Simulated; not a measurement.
Start from LiCl in the rock salt structure (space group Fm-3m, No. 225; a = 5.150 Å). Axes: x, y, z lie along the cube axes.

Level of theory: PBE (PAW; 420 eV plane waves; no spin-orbit coupling).

It is then changed as follows: uniaxial strain ε_zz = −1.00 %, all other strain components held at zero, atoms relaxed at fixed cell.

Question: Predict the stress tensor and what it implies for the stiffness.

Answer: Stress of the strained cell less that of the base (GPa, compression positive):
```
   0.22    0.00    0.00
   0.00    0.22    0.00
   0.00    0.00    0.55
```

Then −Δσ_ii/ε with ε = -0.0100 gives relaxed-ion elastic constants: C33 ≈ 55 GPa.

Stability against distortions was not tested.
